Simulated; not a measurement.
**Sn: energy against volume**

Sn (diamond, Fd-3m, 36.862 Å³/atom at rest, cube axes along x, y and z) under an equal strain ε along all three axes. PBE in a plane-wave DFT program (PAW, default set), 420 eV, 15×15×15 Γ-centred mesh, Fermi-Dirac smearing 0.10 eV; ions are relaxed within the symmetry of each cell.

Here V stands for volume and E for E less E0.

| volume (Å³/atom) | E less E0 (meV/atom) | pressure (GPa) |
|---|---|---|
| 33.643 | ? | ? |
| 34.695 | 15.53 | 2.50 |
| 35.228 | 8.47 | 1.80 |
| 35.768 | 3.61 | 1.15 |
| 36.312 | 0.82 | 0.55 |
| 36.862 | 0.00 | 0.00 |
| 37.418 | 1.03 | -0.52 |
| 37.979 | 3.81 | -0.99 |
| 38.546 | 8.23 | -1.43 |
| 39.119 | 14.21 | -1.84 |

Using the third-order Birch-Murnaghan form, a cubic in V^(-2/3), estimate the missing E at V = 33.643 from the other rows, showing the fit.

With u = V^(-2/3) - 0.0903, the rows have u = 0.0037060, 0.0027553, 0.0018164, 0.0008941, -0.0000153, -0.0009119, -0.0017944, -0.0026644, -0.0035223. Least squares gives E = 0.000 - 99.6·u + 1136876·u² + 5599740·u³. Residuals (row less fit): 0.000, -0.004, 0.006, -0.004, -0.002, -0.002, 0.003, 0.000, -0.001; standard error 0.004 (degrees of freedom: 5). Its minimum lies at u = 0.0000438, so V0 = (0.0903438)^(-3/2) = 36.83. There d²E/du² = 2275000 and d³E/du³ = 3.360e7, so B0 = (4/9) × 36.83^(-7/3) × 2275000 × 0.160218 = 35.9 GPa (the last factor turns the table's units into GPa). At the withheld row, u = 0.0056556, so E = 0.000 - 99.6 × 0.0056556 + 1136876 × 0.0056556² + 5599740 × 0.0056556³ = 36.814 meV/atom. The calculation gives 36.77 meV/atom, 0.044 meV/atom below the prediction (0.1 % of the range of E in the table). The row lies outside the fitted rows, so this is an extrapolation. The fitted rows scatter only by rounding.

This level leaves no gap over 0.05 eV at strain -3.00, -2.00, -1.50, -1.00, -0.50, 0.00, 0.50, 1.00, 1.50, 2.00 %, where the mesh may be coarse. Other structures, which can take over under pressure, weren't tried. Sn is here grey tin, stable below 13 °C. Rows are the converged runs of the series near zero and its far end; series whose fitted rows scatter by over a few per cent of the range, as at a crossing or softening among them, aren't shown in this form.
